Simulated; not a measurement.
**B: pressure series**

The reference is B in a hypothetical cell of the α-Ga type (space group Cmce, No. 64), not one of boron's known low-pressure phases, which are built of B₁₂ icosahedra.

```yaml
crystal:
  lattice:
    - [1.46896, -2.66222, 0.00000]
    - [1.46896, 2.66222, 0.00000]
    - [0.00000, 0.00000, 3.26387]
  atoms:
    - { symbol: B, position: [0.34406, 0.65594, 0.59016] }
    - { symbol: B, position: [0.65594, 0.34406, 0.40984] }
    - { symbol: B, position: [0.84406, 0.15594, 0.90984] }
    - { symbol: B, position: [0.15594, 0.84406, 0.09016] }
```

Cell and atoms are relaxed at each pressure.

Levels (PAW): PBE (420 eV, scalar-relativistic without spin-orbit coupling); PBEsol (420 eV, spin-orbit coupling left out).

The base cell above is that of PBE; each level relaxes its own structures.

```csv
case,"volume per atom, PBE","volume per atom, PBEsol"
P = −2 GPa,6.43 Å³,6.35 Å³
P = −1 GPa,6.41 Å³,6.33 Å³
P = 0.3 GPa,6.37 Å³,6.30 Å³
P = 0.7 GPa,6.36 Å³,6.29 Å³
P = 1.5 GPa,6.35 Å³,6.27 Å³
P = 3 GPa,6.31 Å³,6.24 Å³
P = 5 GPa,6.27 Å³,6.19 Å³
P = 7.5 GPa,6.21 Å³,6.14 Å³
P = 10 GPa,6.16 Å³,6.09 Å³
```

PBE lies above PBEsol in every row, by 0.07 Å³ to 0.08 Å³. They put the cases in the same order.

Relaxations keep the symmetry of their start, so a distortion to a lower symmetry or another phase is not found.
